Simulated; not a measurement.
Band offsets of AgI less MgTe at a (110) junction, both in the zinc blende type (MgTe and AgI held in this type, which need not be the stable form) on the lattice of InSb, plain interfaces, from a 7/7 superlattice relaxed at PBE. Every level ran on that geometry; hybrids on coarser meshes.

Values marked by level come from PBE (plane waves to 420 eV, PAW); HSE06 (plane waves to 420 eV, PAW). Geometries and values that name no level are of the first. Scalar-relativistic, without spin–orbit coupling; with elements this heavy it can move edges by tenths of an eV. Its k-point mesh 5×4×1, Fermi–Dirac width 0.01 eV. HSE06 ran on meshes of its own (4×3×5, 4×3×4, 4×3×1); its edges and gaps are taken over the mesh and over extra points off it, mostly where PBE has its edges.

```json
[
 {"level": "PBE", "valence offset (eV)": "+0.14", "conduction offset (eV)": "-0.62", "alignment": "type I"},
 {"level": "HSE06 edges, PBE line-up", "valence offset (eV)": "___", "conduction offset (eV)": "___", "alignment": "___"},
 {"level": "HSE06", "valence offset (eV)": "___", "conduction offset (eV)": "___", "alignment": "–"}
]
```

Task: Complete the blanks.

Result: 
- HSE06 edges, PBE line-up, valence offset (eV): -0.08
- HSE06 edges, PBE line-up, conduction offset (eV): -0.50
- HSE06 edges, PBE line-up, alignment: type II
- HSE06, valence offset (eV): -0.09
- HSE06, conduction offset (eV): -0.51

Against the last row, PBE's valence offset differs by +0.23 eV and its conduction offset by -0.11 eV (PBE less that row).
